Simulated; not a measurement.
Consider the energy of the reaction as written. Reaction: 1/2 cell B + 1/2 Cl2 (gas) → cell A. A negative value means that the right-hand side lies lower.

Cell A: a slab of Al (fcc, Fm-3m) cut along (111), 16 atoms, oblique cell of 5.71 × 2.86 Å (14.1 Å²), symmetry P2/m within 0.02 Å, 17.7 Å thick under 15 Å of vacuum, in-plane vectors held at the crystal's; planes from bottom to top: Cl | Al2 × 7 | Cl; added, foreign or displaced atoms, above the top plane and below the bottom plane: two times Cl in a threefold hollow, shifted towards one of its 3 Al, which is at 2.38 Å; spin state with PBE: run without spin, k-point mesh 9×18×1.
```
CELL_PARAMETERS angstrom
      5.71423     0.00000     0.00000
      1.42856     2.47433     0.00000
      0.00000     0.00000    32.78027
ATOMIC_POSITIONS crystal
  Al 0.01017 0.98983 0.28730
  Al 0.16246 0.33754 0.35987
  Al 0.83138 0.66862 0.42851
  Al 0.00000 0.00000 0.50000
  Al 0.16862 0.33138 0.57149
  Al 0.83754 0.66246 0.64013
  Al 0.98983 0.01017 0.71270
  Al 0.47892 0.02108 0.28706
  Al 0.66423 0.33577 0.35526
  Al 0.33700 0.66300 0.42923
  Al 0.50000 0.00000 0.50000
  Al 0.66300 0.33700 0.57077
  Al 0.33577 0.66423 0.64474
  Al 0.52108 0.97892 0.71294
  Cl 0.22930 0.27070 0.77051
  Cl 0.77070 0.72930 0.22949
```

Cell B: a slab of Al (fcc, Fm-3m) cut along (111), 30 atoms, hexagonal cell of 5.71 Å (28.3 Å²), symmetry P-3m1 within 0.02 Å, 18.0 Å thick under 15 Å of vacuum, in-plane vectors held at the crystal's; planes from bottom to top: Cl | Al4 × 7 | Cl; added, foreign or displaced atoms, above the top plane and below the bottom plane: two times Cl bound to 3 Al at 2.62 Å; spin state with PBE: run without spin, k-point mesh 9×9×1.
```
Al14Cl
1.0
    5.71423     0.00000     0.00000
    2.85711     4.94866     0.00000
    0.00000     0.00000    32.78027
Al Cl
28 2
Direct
  0.00579   0.00579   0.28604
  0.16667   0.16667   0.35981
  0.83119   0.33441   0.42885
  0.00000   0.00000   0.50000
  0.16667   0.16667   0.57134
  0.83571   0.33215   0.64268
  0.99421   0.99421   0.71396
  0.00579   0.48843   0.28604
  0.16429   0.66785   0.35732
  0.83333   0.83333   0.42866
  0.00000   0.50000   0.50000
  0.16881   0.66559   0.57115
  0.83333   0.83333   0.64019
  0.99421   0.51157   0.71396
  0.48843   0.00579   0.28604
  0.66785   0.16429   0.35732
  0.33441   0.33441   0.42885
  0.50000   0.00000   0.50000
  0.66559   0.16881   0.57115
  0.33215   0.33215   0.64268
  0.51157   0.99421   0.71396
  0.50000   0.50000   0.28810
  0.66785   0.66785   0.35732
  0.33441   0.83119   0.42885
  0.50000   0.50000   0.50000
  0.66559   0.66559   0.57115
  0.33215   0.83571   0.64268
  0.50000   0.50000   0.71190
  0.16667   0.16667   0.77460
  0.83333   0.83333   0.22540
```

Reference: an isolated Cl2 molecule (singlet) in a box of 11 × 11 × 14 Å.

All numbers come from an electronic-structure code, plane waves with PAW, its PAW set soft_1, cutoff 420 eV, 500 eV for r2SCAN. The structures are at rest with PBE, within the held lattices; other levels are single points on them. Neutral cells; Fermi-Dirac smearing of at most 0.10 eV in the solids, energies taken to zero width. The lattices are those relaxed with PBE, so at other levels the solids can be strained, which adds to the spread. Larger cells are relaxed from a start prepared with the learned potential CHGNet till forces fall under 0.03 eV/Å, which some starts already meet. A dispersion term (D3(BJ), or D4 for r2SCAN) was computed beside these levels and is taken off wherever the name lacks it. Space groups of crystals are read within 0.01 Å. Static lattices, no vibrational contributions. No structure search was made; lower ones may exist. Values are for these cell sizes. Cell A has symmetry P2/m within 0.02 Å and got no random move, so less symmetric positions, which may lie lower, weren't tried. Cell B has symmetry P-3m1 within 0.02 Å and got no random move, so less symmetric positions, which may lie lower, weren't tried.

**Question.** Give the value at the level r2SCAN.

**Answer.** -1.33 eV, for 1/2 cell B + 1/2 Cl2 (gas) → cell A.

**Question.** How does the value move with the functional?

**Answer.** 
| Functional | value (eV) | less r2SCAN |
|---|---|---|
| PBE | -1.10 | 0.23 |

The levels shown span 0.23 eV, from r2SCAN (-1.33) to PBE (-1.10).
